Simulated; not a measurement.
An input (PBE, PAW, cutoff 420 eV, no spin-orbit coupling, earlier PAW set):

Input:
```yaml
crystal:
  lattice:
    - [6.6287253289, 0, 0]
    - [-3.3143626644, 5.7406445295, 0]
    - [0, 0, 8.0279989838]
  atoms:
    - { symbol: Si, position: [0.4538998122, 0, 0.8333333333] }
    - { symbol: Si, position: [0, 0.4538998122, 0.1666666667] }
    - { symbol: Si, position: [0.5461001878, 0.5461001878, 0.5] }
    - { symbol: Te, position: [0.3600116364, 0.3234801859, 0.7703789041] }
    - { symbol: Te, position: [0.6765198141, 0.0365314505, 0.1037122374] }
    - { symbol: Te, position: [0.9634685495, 0.6399883636, 0.4370455708] }
    - { symbol: Te, position: [0.0365314505, 0.6765198141, 0.8962877626] }
    - { symbol: Te, position: [0.3234801859, 0.3600116364, 0.2296210959] }
    - { symbol: Te, position: [0.6399883636, 0.9634685495, 0.5629544292] }
basis: { ecutwfc: 420, ecutrho_ratio: 4, xc_grid: 2, fft_grid_basis: typed }
kpoints: { mp_grid: { grid: [6, 6, 4] } }
hamiltonian:
  xc: pbe
  dispersion: none
  pseudopotentials: { paw: { folder: ./paw }, kind: paw }
scf: { occupations: { method: fermi_dirac, width: 0.05 }, convergence: { dr2_threshold: 0.0000000009 } }
output: { forces: true, stress: true }
checkpoint: { write: state.ck, write_every: 1000 }
```

Problem. Which symmetry and how many k-points will the program report, and about how many plane waves at Γ?

Solution. Space group P3121 (ITA 152) with 6 operations, k-points 24 of 144, and 5943 plane waves at Γ.

No phonon test of stability was made. The cell was made from SiO2 by this change: O → Te; the result is a hypothetical phase, not in the database extracts checked.
